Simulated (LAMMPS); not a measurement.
LAMMPS 22 Jul 2025, classical MD, EAM (Finnis-Sinclair form) (Fe_mm.eam.fs): Fe, 5488 atoms.

```json
{
 "task": "MD, nve",
 "potential": "EAM (Finnis-Sinclair form), Fe_mm.eam.fs",
 "copies_of_the_repeat_unit": "14×14×14",
 "shape (slab and sphere leave vacuum in the box)": "bulk",
 "steps": "2000",
 "timestep": "2 fs",
 "thermo": "50",
 "newton": "on (default)",
 "atom_modify sort (bins of 2 Å where set)": "1000 (default)",
 "comm_style": "brick (default)",
 "box": "40.1 × 40.1 × 40.1 Å",
 "start": "generated bcc lattice, warmed in an untimed run"
}
```

All runs start from one configuration, warmed at this fixed volume for 1000 steps under a thermostat at 100 K. The run at a skin of 2 Å has a mean temperature of 100 K and a mean pressure of -1.9 GPa.

Single runs; times are not shown.

With neigh_modify every 1 delay 0 check yes, skins of 0.1, 0.3, 0.5, 1, 1.5, 2, 3 Å were run. Further schedules:
- skin 0.3 Å, every 100 delay 0 check no
- skin 1 Å, every 10 delay 0 check yes
- skin 2 Å, every 1 delay 10 check yes
- skin 1 Å, every 1 delay 10 check yes
- skin 0.3 Å, every 1 delay 10 check yes
- skin 1 Å, every 100 delay 0 check no
- skin 0.3 Å, every 20 delay 0 check no

A schedule rebuilds too seldom if it shows a dangerous build, rebuilds less often than the check at every step does at that skin, or fails.

**Question.** Which schedules can miss pairs here, and how do rebuilds depend on the skin?

**Answer.** With the check at every step the rebuilds are 400 at 0.1 Å, 133 at 0.3 Å, 70 at 0.5 Å, 0 at 1 Å, 0 at 1.5 Å, 0 at 2 Å, 0 at 3 Å. Too seldom: skin 0.3 Å, every 100 delay 0 check no; skin 0.3 Å, every 20 delay 0 check no.

```csv
setting,rebuilds,dangerous builds,list entries an atom,change of the total energy (meV/atom)
"skin 0.1 Å, every 1 delay 0 check yes",400,—,29.0,under 0.001
"skin 0.3 Å, every 1 delay 0 check yes",133,—,29.0,under 0.001
"skin 0.5 Å, every 1 delay 0 check yes",70,—,31.7,under 0.001
"skin 1 Å, every 1 delay 0 check yes",0,—,42.4,under 0.001
"skin 1.5 Å, every 1 delay 0 check yes",0,—,56.0,under 0.001
"skin 2 Å, every 1 delay 0 check yes",0,—,68.0,under 0.001
"skin 3 Å, every 1 delay 0 check yes",0,—,90.0,under 0.001
"skin 0.3 Å, every 100 delay 0 check no",20,not counted,29.0,under 0.001
"skin 1 Å, every 10 delay 0 check yes",0,0,42.4,under 0.001
"skin 2 Å, every 1 delay 10 check yes",0,0,68.0,under 0.001
"skin 1 Å, every 1 delay 10 check yes",0,0,42.4,under 0.001
"skin 0.3 Å, every 1 delay 10 check yes",133,0,29.0,under 0.001
"skin 1 Å, every 100 delay 0 check no",20,not counted,42.4,under 0.001
"skin 0.3 Å, every 20 delay 0 check no",100,not counted,29.0,under 0.001
```

Where the energy changes as in the checked runs, the late rebuilds cost nothing that shows in this run. List entries are as LAMMPS prints them (Ave neighs/atom).
